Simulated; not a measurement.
Consider the following hypothetical stacking of GaSe, with the Se atoms of neighbouring layers directly above one another.

```
CELL_PARAMETERS angstrom
      3.76355     0.00000     0.00000
     -1.88177     3.25933     0.00000
      0.00000     0.00000    17.18660
ATOMIC_POSITIONS crystal
  Se 0.00000 0.00000 0.11004
  Ga 0.33333 0.66667 0.17891
  Ga 0.33333 0.66667 0.32109
  Se 0.00000 0.00000 0.38996
  Se 0.00000 0.00000 0.61004
  Ga 0.66667 0.33333 0.67891
  Ga 0.66667 0.33333 0.82109
  Se 0.00000 0.00000 0.88996
```

No spin polarisation.

Method: Kohn–Sham DFT with the PBE-D3(BJ) functional, run with PAW and 420 eV plane waves, no spin-orbit coupling. Settings: 10×10×2 k-points, 0.05 eV Fermi–Dirac smearing.

Question: Estimate the gap character (in this cell's own zone, which can be folded).

Answer: Indirect but nearly direct, Γ–M (near Γ) → Γ. The valence maximum falls on the first sampled point after Γ (12 % along, so only roughly located) and lies just 0.01 eV above the valence band at Γ.

Question: Predict the band gap.

Answer: 1.25 eV.

Question: Estimate the width of the top valence band.

Answer: 1.81 eV.

Relaxations keep the symmetry of their start, so a distortion to a lower symmetry or another phase is not found.
